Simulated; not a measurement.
Take KNbO3 in the cubic perovskite structure (space group Pm-3m, No. 221; a = 3.986 Å) as the base. Axes: x, y, z lie along the cube axes.

It is then changed as follows: the cell is compressed by 1.06 % along x with no lateral relaxation, atoms relaxed at fixed cell.

Levels (PAW): PBEsol (420 eV, no SOC); PBEsol+SOC (420 eV, with spin-orbit coupling).

The geometry is relaxed with PBEsol.

- PBEsol smallest direct gap = 2.18 eV
- PBEsol lowest conduction level above the VBM at special points = Γ 1.53 eV; X 1.66 eV; Z 1.67 eV; M 4.28 eV
- PBEsol pressure = 2.11 GPa

**Question.** Predict the smallest direct gap, lowest conduction level above the VBM at special points and pressure from PBEsol+SOC.

**Answer.** The smallest direct gap shrinks by 0.06 eV (2.18 eV → 2.12 eV); the lowest conduction level above the VBM at special points goes from Γ 1.53 eV; X 1.66 eV; Z 1.67 eV; M 4.28 eV to Γ 1.50 eV; X 1.66 eV; Z 1.67 eV; M 4.25 eV; the pressure is still 2.11 GPa.

Single points use the geometry relaxed with PBEsol. Differences between runs with and without spin-orbit coupling are approximate. The cells carry an imposed strain or load. Stability against distortions was not tested. Many cubic perovskites are stable only at high temperature; tilts and polar distortions were not tested. This is not the structure that KNbO3 has at room temperature and ambient pressure. k-point labels follow each cell's own Brillouin zone.
